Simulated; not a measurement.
Take BAs in the zinc blende structure (space group F-43m, No. 216; a = 4.7677 Å) as the base.

The other end (x = 1) is LiAs in the zinc blende structure (space group F-43m, No. 216; a hypothetical phase, not in the database extracts checked): 22.17 Å³/atom, gap zero; this end may not be an ambient phase.

The values are results of PBEsol (plane waves to 420 eV, PAW, spin-orbit coupling left out), earlier PAW set, not measurements.

Li replaces a fraction x of B; each row is one arrangement (x, atoms in the cell, starting space group or random), fully relaxed.

One change was made to it. Results:

```tsv
quantity	base	after
mixing energy (to 0.01 eV only: unlike meshes or grids) (against an end that may be hypothetical)	–	+0.04 eV/atom
mean first-shell distances	–	B–As 2.080 Å (end compound 2.064 Å), Li–As 2.347 Å (end compound 2.433 Å)
volume per atom	13.55 Å³	14.98 Å³
band gap	1.08 eV	zero
```

Q: Which of these changes matches the shifts?
A. x(Li) = 0.333, 6 atoms, I-4m2
B. x(Li) = 0.5, 4 atoms, P-4m2
C. x(Li) = 0.25, 8 atoms, P-43m
D. x(Li) = 0.25, 8 atoms, I-42m

A: D, x(Li) = 0.25, 8 atoms, I-42m. For comparison, the mixing energy in the other runs: x(Li) = 0.25, 8 atoms, P-43m gives +0.11 eV/atom; x(Li) = 0.333, 6 atoms, I-4m2 gives -0.25 eV/atom; x(Li) = 0.5, 4 atoms, P-4m2 gives -0.35 eV/atom.

Each cell is one ordered arrangement of few atoms, which overstates ordering effects compared with a random alloy. Whether these cells are dynamically stable was not tested. All final runs are without spin polarisation. Under x(Li) = 0.333, 6 atoms, I-4m2 and x(Li) = 0.5, 4 atoms, P-4m2 the cell changed shape so far that it is another structure.

The program is a code for electronic structure.
